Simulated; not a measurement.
The parent structure is TlBiS2 (space group R-3m, No. 166).

```
TlBiS2
1.0
    2.07859     1.20008     7.44473
   -2.07859     1.20008     7.44473
    0.00000    -2.40015     7.44473
Tl Bi S
1 1 2
Direct
  0.50000   0.50000   0.50000
  0.00000   0.00000   0.00000
  0.26316   0.26316   0.26316
  0.73684   0.73684   0.73684
```

Cartesian axes are those of the cell as printed.

All numbers come from PBE, without spin-orbit coupling.

Before the change:

The hole mass is 0.25 mₑ along c, 0.23 mₑ across (at Γ). The shortest interatomic distance comes out as 2.866 Å.

Modification: compressive biaxial strain of 0.60 % in the plane normal to [001], as in epitaxy on a mismatched substrate; the out-of-plane cell vector and the atoms relax.

**Question.** What does the calculation give for the out-of-plane strain, hole mass and shortest interatomic distance after the change?

**Answer.** The out-of-plane strain amounts to +0.58 %; the hole mass becomes 0.25 mₑ out of plane, 0.23 mₑ in plane (at Γ) (base: 0.25 mₑ along c, 0.23 mₑ across (at Γ)); the shortest interatomic distance falls by 0.0059 Å, from 2.866 Å to 2.861 Å.

With Bi and Tl present, leaving out spin-orbit coupling can change the band edges. The levels and masses belong to the bands next to the band gap. Masses are band curvatures over ±0.01 Å⁻¹ around the edge. Stability against distortions was not tested.
